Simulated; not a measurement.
A periodic model of liquid or glassy (it is in mid-quench) Si10B20O50: The frame is taken from the quench, at a set temperature of 1885 K (mean kinetic temperature of the ramp that ends there 2049 K), run with the CHGNet potential and a short-range wall. O atoms were pushed apart under 1.9 Å during the dynamics, to hinder bonds among them. The volume is set by the preparation, not predicted. It is a model cell: composition and starting density were chosen by hand, and all elements were melted together. The stretch lasted under a few ps.

```
B2O5Si
1.0
   10.16423     0.00000     0.00000
    0.00000    10.16423     0.00000
    0.00000     0.00000    10.16423
Si B O
10 20 50
Cartesian
  0.99454   7.68318   7.41925
  7.08290   0.37149   5.46222
  6.83004   1.15552   1.26262
  4.74154   3.02153   7.64907
  5.31234   2.59906   4.53304
  8.59514   7.66431   9.20717
  6.03678   5.62466   3.75959
  3.70296   7.20085   3.19130
  6.06672   9.15084   3.03840
  0.55376   3.17324   3.19019
  8.16894   8.93018   1.35067
  7.18811   5.33133   1.39116
  6.86686   6.90744   5.98771
  1.13004   2.45976   7.51264
  3.04841   1.92906   3.16916
  9.83147   0.88443   4.41131
  9.19468   2.83057   8.48936
  8.31142   4.88609   6.87014
  6.57583   6.00129   9.45706
  1.86021  10.13260   4.11228
  2.31652   6.54133   9.17035
  2.31850   8.12386   5.41635
  0.37301   4.31527   5.55607
  6.82241   2.22266   8.89730
  2.32774   9.30535   9.32971
  2.98554   1.57239   8.61801
  1.99829   7.68284   0.96450
  4.38878   5.61309   8.34919
  8.28701   3.43317   1.83403
  6.70239   8.78130   7.59855
  1.82251   8.92475   0.33344
  1.34480   6.36870   8.38401
  2.11340   2.89737   2.85258
  2.69190   9.41805   4.97153
  7.95715   0.06879   0.77414
  4.76112   5.95042   2.84841
  7.94388   4.40970   0.86864
  0.63661   4.63225   4.26196
  6.54055   7.77149   6.91866
  0.79160   3.27956   6.39836
  4.31031   2.07154   8.78737
  5.59900   5.96926   8.66799
  0.59467   0.05196   4.56580
  1.85875   8.91410   8.07224
  7.54501   2.36144   1.96691
  4.48689   8.46866   2.93116
  7.24638   5.63888   6.59447
  1.18523   7.45497   5.92996
  8.79410   4.06286   7.98585
  6.49365   1.51171   4.71276
  7.22053   5.00059   2.86555
  1.96220   6.47062   0.37476
  9.68864   8.10311   8.05416
  7.48896   8.62612   2.34540
  2.30807   1.90984   7.31006
  6.12625   1.80939  10.01891
  6.27603   5.95839   0.65724
  9.48822   5.19672   6.00804
  2.37180   7.37768   2.26888
  4.40450   2.23117   3.16372
  9.97822   2.12964   3.92577
  6.79271   6.83497   4.52044
  5.74708   4.25546   4.47797
  0.16747   2.31019   8.45927
  7.42918   8.74185   8.65159
  4.54184   2.57222   6.06145
  6.42347  10.11623   7.09325
  6.56014   9.37154   4.52132
  9.00712   8.19851   0.50779
  4.10134   4.54500   7.57515
  2.65523   0.39635   9.29803
  5.72300   0.43773   2.19118
  7.96321   6.26292   9.23657
  2.48757   0.61883   3.23928
  3.42911   6.61167   8.66103
  6.40311   2.91890   7.94291
  8.66180   0.71179   5.21949
  9.84471   3.50909   1.93285
  3.18033   7.08226   4.89511
  8.25415   1.93022   8.78705
```

Computed with PBE, scalar-relativistic without spin-orbit coupling (plane waves to 420 eV, PAW). Sampling: the zone centre alone; Fermi-Dirac width 0.1 eV; no spin polarisation.

Question: What static pressure (without the ions' kinetic part) does the frame have on this sampling and cutoff?

Answer: 76.3 kbar

Question: What forces act on the atoms?

Answer: 
```tsv
atom	Fx	Fy	Fz
Si1	-2.53	-0.13	6.89
Si2	2.28	-3.75	5.11
Si3	-0.52	-0.99	-3.77
Si4	2.54	1.92	-5.28
Si5	-1.07	2.79	1.95
Si6	1.08	4.71	-1.84
Si7	0.97	-1.63	-0.26
Si8	-3.30	-3.65	2.65
Si9	-2.01	1.32	-1.53
Si10	3.64	7.30	-0.64
B11	2.55	3.85	-7.02
B12	-0.26	-1.95	3.78
B13	0.84	-4.22	-1.57
B14	-3.11	3.02	-3.06
B15	-1.20	0.10	-1.40
B16	-5.35	3.26	2.62
B17	-6.64	2.81	-1.68
B18	5.97	-0.77	0.41
B19	4.30	0.95	3.59
B20	0.23	-1.93	4.36
B21	-4.67	-1.83	5.41
B22	1.96	-1.90	-3.36
B23	-2.36	0.91	2.02
B24	5.04	-3.38	4.35
B25	-3.38	0.55	-2.81
B26	1.00	-3.45	-1.79
B27	0.63	-1.11	1.14
B28	-2.72	1.49	-0.72
B29	4.33	2.08	-2.25
B30	0.90	8.39	0.97
O31	0.44	-2.90	3.20
O32	-5.56	-0.30	-4.61
O33	1.44	-0.38	0.02
O34	-1.07	-2.51	1.51
O35	0.28	-0.55	1.24
O36	-1.95	1.34	0.37
O37	1.83	-2.18	-1.22
O38	0.86	-3.33	-1.82
O39	-2.20	-5.50	-5.64
O40	0.26	0.34	-0.92
O41	-5.92	-1.79	1.36
O42	-0.01	-0.14	-2.31
O43	2.10	-3.99	-0.36
O44	1.60	-1.07	-0.65
O45	0.48	0.46	2.39
O46	5.94	4.87	-0.69
O47	-1.11	0.77	-0.37
O48	1.00	1.73	-3.33
O49	-1.39	1.56	-1.42
O50	-3.48	6.83	-2.64
O51	0.77	2.12	-3.99
O52	0.77	0.13	-2.06
O53	-0.21	-1.24	-0.47
O54	-3.68	-3.28	4.95
O55	2.82	-1.44	4.45
O56	1.76	-0.73	1.76
O57	-0.81	1.28	-0.12
O58	-1.41	-0.87	0.85
O59	-0.06	1.53	1.57
O60	-0.79	0.37	2.36
O61	-3.08	-4.78	2.92
O62	-0.90	1.03	3.59
O63	-1.44	-4.00	2.05
O64	8.01	-2.35	0.49
O65	1.14	-0.21	4.27
O66	0.58	-0.38	-1.04
O67	1.27	0.30	-2.81
O68	-0.56	-1.90	0.13
O69	0.11	-0.78	1.56
O70	-0.16	-0.52	1.19
O71	2.73	6.12	-0.14
O72	0.64	-2.10	0.64
O73	-2.53	-2.68	-0.70
O74	2.85	3.84	-3.78
O75	9.57	-0.45	-2.22
O76	-4.08	3.67	-4.46
O77	0.67	-1.08	0.02
O78	-3.83	0.21	-1.29
O79	0.47	1.06	-1.94
O80	-3.32	-0.89	1.84
```
(forces in eV/Å)
